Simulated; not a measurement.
System: interstitial Cu in CaCl2 (P4_2/mnm) (charge state +1). All values below come from PBE, PAW (plane waves to 420 eV).

Cell of 72 host sites held at the relaxed PBE lattice; the Γ point alone; Fermi-Dirac width 0.01 eV, spin-restricted; finite-size errors left in. Energies are static. The charge state is imposed; whether it is stable for some Fermi level was not computed. Sites that were not tried may lie lower.

Barriers: single points on a 2×2×2 k-point mesh shifted by half a step at the bands' geometries.

Relaxed starting cell (atoms counted from 1):

```xyz
73
Lattice="12.9066 0.0000 0.0000 0.0000 12.9066 0.0000 0.0000 0.0000 12.5996" Properties=species:S:1:pos:R:3 pbc="T T T"
Ca     3.2151     3.2311     2.1043
Ca     3.2456     3.2802     6.2585
Ca     3.3461     3.2148    10.5445
Ca     3.2101     9.6279     2.0985
Ca     3.2587     9.6685     6.2772
Ca     3.2474     9.6899    10.5075
Ca     9.6817     3.2171     2.1042
Ca     9.6511     3.1669     6.2579
Ca     9.5497     3.2335    10.5438
Ca     9.6867     9.7268     2.0987
Ca     9.6376     9.6856     6.2772
Ca     9.6488     9.6655    10.5075
Ca     0.0494    -0.0254     0.0356
Ca     0.0036     0.0027     4.1896
Ca    -0.0154    -0.1280     8.3502
Ca    -0.0602     6.4742     0.0355
Ca    -0.0129     6.4445     4.1898
Ca     0.0045     6.5766     8.3501
Ca     6.4395    -0.0400     0.0184
Ca     6.3992     0.0081     4.1962
Ca     6.4607    -0.0288     8.3882
Ca     6.4565     6.4888     0.0177
Ca     6.4979     6.4391     4.1960
Ca     6.4357     6.4768     8.3877
Cl     4.4751     4.5374     0.0156
Cl     4.5089     4.4996     4.1831
Cl     4.4664     4.4972     8.4077
Cl     4.4693    10.9347     0.0179
Cl     4.4781    10.9350     4.1750
Cl     4.4917    10.9429     8.3934
Cl    10.9156     4.4889    -0.0247
Cl    10.9512     4.4608     4.2139
Cl    11.1010     4.3770     8.4295
Cl    10.9420    10.9917    -0.0374
Cl    10.9540    10.9575     4.2128
Cl    10.9173    10.9268     8.4052
Cl     1.9806     1.9598    -0.0246
Cl     1.9448     1.9877     4.2143
Cl     1.7952     2.0708     8.4302
Cl     1.9561     8.3609    -0.0378
Cl     1.9430     8.3965     4.2123
Cl     1.9783     8.4289     8.4050
Cl     8.4221     1.9105     0.0155
Cl     8.3870     1.9491     4.1822
Cl     8.4301     1.9506     8.4072
Cl     8.4272     8.4203     0.0181
Cl     8.4180     8.4199     4.1750
Cl     8.4048     8.4118     8.3935
Cl     5.1662     1.2745     2.0830
Cl     5.1348     1.2655     6.3327
Cl     5.1976     1.2395    10.4900
Cl     5.1915     7.7085     2.1207
Cl     5.1906     7.6976     6.2771
Cl     5.1820     7.7202    10.5010
Cl    11.6650     1.2743     2.0817
Cl    11.6372     1.2367     6.3184
Cl    11.7484     1.4245    10.4617
Cl    11.6269     7.7378     2.1104
Cl    11.5884     7.7045     6.2789
Cl    11.6276     7.6950    10.4877
Cl     1.2311     5.1731     2.0813
Cl     1.2595     5.2108     6.3194
Cl     1.1473     5.0243    10.4621
Cl     1.2704    11.6173     2.1097
Cl     1.3083    11.6502     6.2796
Cl     1.2669    11.6587    10.4880
Cl     7.7306     5.1738     2.0820
Cl     7.7627     5.1826     6.3326
Cl     7.6988     5.2087    10.4896
Cl     7.7062    11.6471     2.1204
Cl     7.7066    11.6573     6.2775
Cl     7.7143    11.6351    10.5020
Cu    -0.0047     3.2243     9.4412
```
Cell charge +1.

End state 1 differs by these moves (Å; atoms that move under 0.08 Å are left out):

| atom | element | Δx | Δy | Δz |
|---|---|---|---|---|
| 2 | Ca | 0.10 | -0.07 | -0.01 |
| 3 | Ca | -0.10 | 0.06 | -0.01 |
| 8 | Ca | -0.10 | 0.07 | -0.01 |
| 9 | Ca | 0.10 | -0.06 | -0.01 |
| 15 | Ca | 0.00 | 0.00 | 0.09 |
| 18 | Ca | 0.00 | 0.00 | 0.09 |
| 51 | Cl | -0.07 | 0.02 | -0.03 |
| 56 | Cl | 0.11 | 0.19 | 0.02 |
| 57 | Cl | -0.12 | -0.19 | 0.01 |
| 62 | Cl | -0.11 | -0.19 | 0.01 |
| 63 | Cl | 0.11 | 0.19 | 0.01 |
| 69 | Cl | 0.07 | -0.02 | -0.03 |
| 73 | Cu | 0.00 | 0.00 | -2.08 |

Q: Give the forward and backward barriers to end state 1 at the level PBE, PAW.

A: forward 0.10 eV, backward 0.10 eV; at the saddle point atom 73 has neighbours 2 Cl at 2.20 Å. The program found a first-order saddle point.
